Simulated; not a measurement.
## PbTe in the rock salt structure (space group Fm-3m, No. 225)

```yaml
crystal:
  lattice:
    - [0.00000, 3.26763, 3.26763]
    - [3.26763, 0.00000, 3.26763]
    - [3.26763, 3.26763, 0.00000]
  atoms:
    - { symbol: Te, position: [0.00000, 0.00000, 0.00000] }
    - { symbol: Pb, position: [0.50000, 0.50000, 0.50000] }
```

Method: plane-wave PAW DFT at the r2SCAN level (unnamed code 500 eV), no spin-orbit coupling, earlier PAW set. k-mesh 9×9×9 (Γ-centred); smearing 0.05 eV (Fermi–Dirac).

```yaml
volume_per_atom: 34.89 Å³
density: 7.97 g/cm³
band_gap: 1.10 eV, direct at L
electron_mass: 0.34 mₑ along k, 0.12 mₑ across
hole_mass: 0.57 mₑ along k, 0.088 mₑ across
Lowest conduction-band minima above the VBM: L along ⟨111⟩ 1.10 eV; a point along ⟨110⟩, about 0.5 Å⁻¹ from Γ 1.62 eV; a point along ⟨100⟩, about 0.3 Å⁻¹ from Γ 2.02 eV
total_energy: -9459.414 eV/atom (σ→0; compares only within this code and set-up)
```

With Pb and Te present, leaving out spin-orbit coupling can change the band edges. Masses are band curvatures over ±0.01 Å⁻¹ around the edge. Along k means along the line from Γ to the band edge. Whether these cells are dynamically stable was not tested.
